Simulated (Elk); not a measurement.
Several settings converged on Mo (Im-3m, 1 atom in the cell)

```xyz
1
Lattice="-1.5671 1.5671 1.5671 1.5671 -1.5671 1.5671 1.5671 1.5671 -1.5671" Properties=species:S:1:pos:R:3 pbc="T T T"
Mo     0.0000     0.0000     0.0000
```

Base method: LDA (PW92), all-electron FP-LAPW, Elk's shipped species files, APW+lo basis with extra local orbitals run with Elk.

Base settings: xctype = 3; rgkmax = 7.5; stype = 3; swidth = 0.00367493 Ha; ngridk = 11 11 11; gmaxvr = 16 1/bohr; nxlo = 2; lorbcnd = true; rmtscf = 0.93; lmaxi = 2.

**The density cutoff**

The mesh stays at the base's, so the ladder's end is converged at best in this setting alone.

Only quantities that move along the ladder and can be compared are tabulated.

| gmaxvr | free energy less the last step's (meV/atom) |
|---|---|
| 6.2 1/bohr | -3.38 |
| 6.9 1/bohr | -2.55 |
| 7.6 1/bohr | -1.61 |
| 8.8 1/bohr | -1.47 |
| 10.7 1/bohr | -1.15 |
| 12.4 1/bohr | -0.80 |
| 16 1/bohr | 0.00 |

State of the free energy at the end of the ladder: still drifting one way, by 1.1 meV/atom over the last two steps, so the last step is no safe reference.

**The setting lmaxapw**

The mesh stays at the base's, so the ladder's end is converged at best in this setting alone.

Only quantities that move along the ladder and can be compared are tabulated.

```csv
lmaxapw,free energy less the last step's (meV/atom)
6,-59.62
7,-22.92
9,-1.27
10,-0.21
12,-0.01
14,0.00
```

Coarsest lmaxapw that holds the free energy within 5 meV/atom of the last step, with all finer ones: 9; the step before is off by 23 meV/atom.

On the base run: the starting cell has typed, rounded lattice constants, without a prior relaxation at this level. Its lattice was rescaled by up to half a per cent. Spin polarisation is off. Values depend on the basis (sphere radii, cutoffs, local orbitals), which need not be converged.

Left out of this page: 3 runs of the series outside the window shown, repeating another row's setting, or not comparable.
